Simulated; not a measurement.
A 64-atom cell of Se on the N site in zinc-blende GaN, charge +1, off equilibrium (a step of a relaxation). Calculation: PBE, PAW (plane waves to 420 eV). 2×2×2 shifted k-points, no spin polarisation. The relaxation began from host sites, with small random moves. Other starts of this defect can end lower.

```
64
Lattice="9.097 0.000 0.000 0.000 0.000 -9.097 0.000 9.097 0.000" Properties=species:S:1:pos:R:3 pbc="T T T"
Ga     0.012    -0.011     0.049
Ga    -0.136     2.132    -2.369
Ga     2.354     2.184     0.133
Ga     2.239     0.007    -2.299
Se     1.101     3.378    -1.122
N      1.103     1.139    -3.449
N      3.393     1.138    -1.179
N      3.422     3.449    -3.421
Ga    -0.080     4.656     0.139
Ga     0.000     6.838    -2.232
Ga     2.277     6.808     0.039
Ga     2.365     4.645    -2.328
N      1.131     7.964    -1.129
N      1.143     5.657    -3.416
N      3.408     5.740    -1.128
N      3.410     7.957    -3.416
Ga    -0.009    -0.010    -4.551
Ga    -0.032     2.305    -6.809
Ga     2.253     2.310    -4.539
Ga     2.275    -0.005    -6.815
N      1.133     3.413    -5.683
N      1.169     1.108    -7.926
N      3.412     1.133    -5.680
N      3.448     3.441    -7.920
Ga     0.003     4.521    -4.583
Ga    -0.005     6.831    -6.816
Ga     2.282     6.820    -4.554
Ga     2.246     4.541    -6.836
N      1.135     7.955    -5.679
N      1.107     5.721    -7.927
N      3.406     5.689    -5.684
N      3.411     7.959    -7.951
Ga     4.542    -0.006     0.004
Ga     4.564     2.289    -2.234
Ga     6.807     2.245     0.040
Ga     6.813    -0.001    -2.275
N      5.695     3.414    -1.135
N      5.689     1.134    -3.413
N      7.905     1.116    -1.110
N      7.945     3.440    -3.459
Ga     4.602     4.566    -0.001
Ga     4.545     6.828    -2.275
Ga     6.824     6.827     0.002
Ga     6.851     4.526    -2.298
N      5.684     7.965    -1.132
N      5.682     5.691    -3.410
N      7.938     5.665    -1.110
N      7.957     7.954    -3.408
Ga     4.547    -0.003    -4.543
Ga     4.547     2.274    -6.819
Ga     6.810     2.267    -4.549
Ga     6.822    -0.003    -6.825
N      5.679     3.412    -5.688
N      5.675     1.136    -7.960
N      7.951     1.136    -5.685
N      7.976     3.399    -7.910
Ga     4.546     4.551    -4.549
Ga     4.544     6.822    -6.823
Ga     6.821     6.829    -4.545
Ga     6.819     4.558    -6.808
N      5.689     7.954    -5.685
N      5.685     5.685    -7.963
N      7.957     5.685    -5.680
N      7.965     7.960    -7.956
```

Task: Which atoms (counted from 1) feel the largest forces, and how much energy is released by the end of this relaxation?

Result: 
```json
[
 {"atom": "Ga3", "Fx": "2.97", "Fy": "-2.23", "Fz": "1.99", "size (eV/Å)": "4.22"},
 {"atom": "Ga12", "Fx": "2.20", "Fy": "2.22", "Fz": "-2.39", "size (eV/Å)": "3.93"},
 {"atom": "Ga9", "Fx": "-2.64", "Fy": "2.00", "Fz": "1.83", "size (eV/Å)": "3.78"},
 {"atom": "Ga2", "Fx": "-2.37", "Fy": "-1.67", "Fz": "-2.31", "size (eV/Å)": "3.71"},
 {"atom": "Ga18", "Fx": "0.61", "Fy": "-0.92", "Fz": "0.47", "size (eV/Å)": "1.19"},
 {"atom": "N56", "Fx": "-0.71", "Fy": "0.31", "Fz": "-0.53", "size (eV/Å)": "0.94"}
]
```
Relaxation lowers the energy by 1.75 eV.
